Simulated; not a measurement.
Effect of pressure 100 GPa on TaS2

The parent structure is TaS$_{2}$ in the CdI2 type structure (space group P-3m1, No. 164; a = 3.367 Å, c = 5.955 Å; layered, stacked along the Cartesian z axis).

Perturbation: a hydrostatic pressure of 100 GPa.

Computed with r2SCAN+rVV10 (PAW, no spin-orbit coupling), earlier PAW set. k-mesh 16×16×8 (Γ-centred); smearing 0.05 eV (Fermi–Dirac).

- Volume per atom: 11.51 Å³ (base 19.49 Å³)
- Density: 11.78 g/cm³ (base 6.96 g/cm³)
- Lattice parameter a: 2.870 Å (base 3.367 Å)
- c/a ratio: 1.687 (base 1.768)
- Shortest interatomic distance: 2.301 Å (base 2.467 Å)
- Enthalpy H = E + PV relative to the base's energy: +8.68 eV/atom
- Band gap: zero (base zero)

Cost of the whole job for the changed cell (relaxation, final SCF and bands): roughly 110 core-seconds.

Load acts through the strain it causes; cell and atoms are relaxed under it. Whether these cells are dynamically stable was not tested. Competing high-pressure phases were not computed. All final runs are without spin polarisation. An odd electron count without spin: TaS2.
